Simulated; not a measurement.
## Stackings of TiSe2 on TaSe2

Shifts are of the upper layer in fractions of its own cell; each row is held in its registry by symmetry or ends near it. The vacuum step is the top level less the bottom one. Sheets (TaSe2 trigonal-prismatic (1H); TiSe2 octahedral (1T); layers strained to one cell).

All values below come from PBE+D3(BJ) (plane waves to 420 eV, PAW). No spin–orbit coupling; the runs are not spin-polarised. A dipole correction is on.

```
registry and contact                                                      space group  spacing (Å)  energy over the lowest (meV/Å²)  vacuum step (eV)
------------------------------------------------------------------------  -----------  -----------  -------------------------------  ----------------
antiparallel, no shift; facing atoms over hollows or bridges                     P3m1         2.93                              1.8             -0.10
antiparallel, shifted by (1/3,2/3); facing Se atop Se                            P3m1         3.44                             12.0             -0.12
antiparallel, shifted by (2/3,1/3); facing atoms over hollows or bridges         P3m1         2.97                              3.6             -0.16
parallel, no shift; facing Se atop Se                                            P3m1         3.45                             12.2             -0.13
parallel, shifted by (1/3,2/3); facing atoms over hollows or bridges             P3m1            ?                              0.0             -0.12
parallel, shifted by (2/3,1/3); facing atoms over hollows or bridges             P3m1         3.02                              4.1             -0.12
```

Task: Some entries are withheld; supply them.

Result: 
- parallel, shifted by (1/3,2/3); facing atoms over hollows or bridges, spacing (Å): 2.82
